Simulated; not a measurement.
BAs (R3m), PBE with spin-orbit coupling, rigid bands run with an electronic-structure code: Condition of this run: biaxial stress in (111) of -6.4 GPa (compression positive) (the target of the relaxation). band gap 1.05 eV, N_c = 3.96e19 cm⁻³ and N_v = 4.91e18 cm⁻³ at 300 K, direction-averaged conductivity masses of 0.319 mₑ (electrons) and 0.302 mₑ (holes). Take k_BT = 0.02585 eV.

### Question
Find the intrinsic carrier density and the intrinsic Fermi level.

### Answer
n_i = √(N_c N_v) exp(−E_g/2k_BT) = 1.39e19 × exp(−20.31) = 2.1e10 cm⁻³. The level lies (k_BT/2) ln(N_v/N_c) = -27 meV from mid-gap (positive towards the conduction band). Each 0.1 eV added to the gap lowers n_i by a factor of 6.9.

### Question
A film of it is 3 nm thick. Estimate the confinement energies in an infinite well.

### Answer
ħ²π²/(2m t²) = 0.376 eV·nm²/(m/mₑ × t²) gives 131 meV for electrons and 138 meV for holes, so the gap would widen to about 1.32 eV. Finite barriers and nonparabolic bands lower this, and with several valleys or bands the heaviest mass along the normal sets the lowest level, not this average.

### Question
What thermal injection velocity √(2k_BT/πm) limits a ballistic channel?

### Answer
9.53e6 cm/s for electrons and 9.79e6 cm/s for holes, a ratio of √(m_h/m_e) = 0.973, for dilute carriers.

Rigid, parabolic bands with the computed gap; masses take one relaxation time for all states. Under this stress holes are much lighter along [111] than within the (111) plane, so the averaged mass gives only a rough confinement energy and injection velocity for a given film direction. Geometry: cell and atoms relaxed with PBEsol.
